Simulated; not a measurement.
A bare PbS wire along [100], square section, 18 atoms a period, stretched and compressed along its axis from its relaxed period of 5.908 Å, atoms relaxed at each length.

Level of theory: PBE (plane waves to 420 eV, PAW). Mesh 1×1×6. No spin polarisation. It repeats along c; a and b span vacuum. An idealised model, cut from the bulk lattice. It keeps the symmetry and period of its start, so it need not be a minimum against all distortions. Values not marked SOC lack spin–orbit coupling. On relaxing, bonds broke or formed, so the name tells the start alone. Buckling under compression is shut out by symmetry and the short period. Energies are free energies at a Fermi–Dirac width of 0.02 eV, from the unstrained cell.

| strain (%) | energy (meV a period) | axial force (nN) | PBE gap (eV) |
|---|---|---|---|
| -3.0 | +217 | -4.17 | 1.19 |
| -1.5 | +51 | -1.90 | 1.28 |
| 0.0 | 0 | -0.01 | 1.34 |
| +1.5 | +44 | +1.56 | 1.37 |
| +3.0 | +167 | +2.83 | 1.38 |
| +6.0 | +588 | +4.65 | 1.35 |

The slope of the force at zero strain is 120 nN.
